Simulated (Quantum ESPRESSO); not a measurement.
A working Quantum ESPRESSO input for MoS2 (R3m, 3 atoms in the cell) (DFT, PBEsol, plane waves, GBRV 1.5 ultrasoft (PBESOL) pseudopotentials):

```fortran
&CONTROL
   calculation = 'scf',
   prefix = 'mos2',
   outdir = './work',
   pseudo_dir = './',
   verbosity = 'high',
   tprnfor = .true.,
   tstress = .true.,
/
&SYSTEM
   ibrav = 5,
   celldm(1) = 12.964271399,
   celldm(4) = 0.88832253979,
   nat = 3,
   ntyp = 2,
   ecutwfc = 40,
   ecutrho = 320,
   occupations = 'smearing',
   smearing = 'gaussian',
   degauss = 0.000734986,
/
&ELECTRONS
   conv_thr = 1.0d-9,
/
ATOMIC_SPECIES
Mo    95.9500  mo_pbesol_v1.uspp.F.UPF
S     32.0600  s_pbesol_v1.4.uspp.F.UPF
ATOMIC_POSITIONS {crystal}
Mo    0.999780000    0.999780000    0.999780000
S     0.412937000    0.412937000    0.412937000
S     0.253303000    0.253303000    0.253303000
K_POINTS {automatic}
10 10 10  0 0 0
```

The run converged in 11 iterations: free energy E − TS -2551.9407 eV; pressure -9.71 GPa; largest force (vector length) 0.963 eV/Å. Each of these slips is then made, one at a time:

(1)
```diff
-S     32.0600  s_pbesol_v1.4.uspp.F.UPF
+S     32.0600  s_pbe_v1.4.uspp.F.UPF
```

(2)
```diff
-S     0.253303000    0.253303000    0.253303000
+S1     0.253303000    0.253303000    0.253303000
```

(3)
```diff
    degauss = 0.000734986,
-/
 &ELECTRONS
```

**Question.** How does each altered input end?

**Answer.** 
(1) Potentials made for another functional. The program stopped before any SCF iteration.
```
Error in routine set_dft_from_name (4):
conflicting values for igcx
```

(2) An atom label that is not in the list of species. The program stopped before any SCF iteration.
```
Error in routine read_cards (3):
species S1 in ATOMIC_POSITIONS is nonexistent
```

(3) A namelist without its closing slash. The program stopped before any SCF iteration.
```
Error in routine  read_namelists (1):
bad line in namelist &system: "&ELECTRONS" (error could be in the previous line)
```

The starting cell comes from a database of computed structures (which also holds hypothetical and non-ambient phases and stackings), without a prior relaxation at this level. Its lattice was rescaled by a random factor within 2.5 % of one. Spin polarisation is off. In the base run, with a pressure of about -10 GPa the cell is away from its equilibrium volume at this level.

Left out of this page: 4 runs of the series outside the window shown, repeating another row's setting, or not comparable.
